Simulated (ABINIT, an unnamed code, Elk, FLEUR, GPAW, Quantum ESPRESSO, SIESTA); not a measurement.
# MgI2 (P1, 3 atoms in the cell) computed with different codes at matched settings

Self-consistent single point, at a second geometry (atoms moved at random). First geometry:

```
CELL_PARAMETERS angstrom
      2.08164    -3.60551     0.00000
      2.08164     3.60551     0.00000
      0.00000     0.00000     6.88195
ATOMIC_POSITIONS crystal
  Mg 0.00000 0.00000 0.00000
  I  0.33333 0.66667 0.24200
  I  0.66667 0.33333 0.75800
```

Second geometry:
```yaml
crystal:
  lattice:
    - [2.08164, -3.60551, 0.00000]
    - [2.08164, 3.60551, 0.00000]
    - [0.00000, 0.00000, 6.88195]
  atoms:
    - { symbol: Mg, position: [0.98816, 0.00449, 0.00507] }
    - { symbol: I, position: [0.34100, 0.65941, 0.24386] }
    - { symbol: I, position: [0.67084, 0.33609, 0.75108] }
```

Shared settings, as the unnamed code writes them: kpoints.mp_grid.grid = 5 5 3; scf.occupations.method = fermi_dirac; scf.occupations.width = 0.01 eV. Potentials and cutoffs stand in the table.

```csv
code,model,ΔF from the first geometry (meV/atom),pressure (GPa),largest force (eV/Å),gap on the mesh (eV),cutoff
SIESTA,"GGA PBE, numerical atomic orbitals DZP, PseudoDojo PBE standard norm-conserving potentials (rewritten from UPF to PSML)",5.0,1.29,0.484,3.553,grid 300 Ry
Elk,"PBE, all-electron FP-LAPW, Elk's shipped species files, APW+lo basis with extra local orbitals",7.6,–,0.358,3.489,rgkmax 8
Quantum ESPRESSO,"PBE, GBRV 1.5 ultrasoft (PBE) pseudopotentials",7.3,0.77,0.359,3.492,40 Ry
FLEUR,"PBE, all-electron FLAPW (FLEUR), scalar-relativistic valence",7.3,–,0.354,3.496,Kmax 4 1/bohr
ABINIT,"PBE, PAW (JTH v2.0 PBE PAW)",7.4,0.71,0.349,3.496,20 Ha
unnamed code,"PBE, default PAW files",7.3,0.74,0.357,3.500,420 eV
GPAW,"PBE, GPAW PAW datasets PBE (gpaw-data 1.0.1)",7.4,0.77,0.358,3.514,800 eV
```

Size of the force on each atom (eV/Å): Sizes of forces hide their directions.

```csv
code,Mg1,I2,I3
SIESTA,0.484,0.403,0.091
Elk,0.358,0.149,0.310
Quantum ESPRESSO,0.359,0.149,0.282
FLEUR,0.354,0.150,0.281
ABINIT,0.349,0.148,0.273
unnamed code,0.357,0.148,0.282
GPAW,0.358,0.149,0.284
```

A dash marks a value that a program does not give, or that is left out as unsure.

Gaps are read on the mesh.

On the unnamed code's run: spin-orbit coupling is off.

The spread over the programs that give each value: ΔF from the first geometry within 2.6 meV/atom; pressure within 0.58 GPa; largest force within 0.135 eV/Å; gap on the mesh within 0.064 eV.

SIESTA uses small atom-centred bases, whose incompleteness enters pressures, forces and empty levels differently from a plane-wave cutoff. Elk and FLEUR treat all electrons, but the usual bases taken here (sphere radii, linearisation, local orbitals, empty states) were not tested for convergence, so the values are no reference for the others. The unnamed code's pressure is given at a fixed set of plane waves, as the other plane-wave codes print theirs. In the force vectors, SIESTA (by 0.328) lies more than 0.08 eV/Å from the median of the plane-wave programs.

The starting cell has typed, rounded lattice constants, without a prior relaxation at this level. Its lattice was rescaled by a random factor within 2.5 % of one. For this run, on top of that: atoms moved at random.

Left out of this page: CP2K (unsound by tests on forces, stress, charge or solver warnings).

Keys are those of the unnamed code.
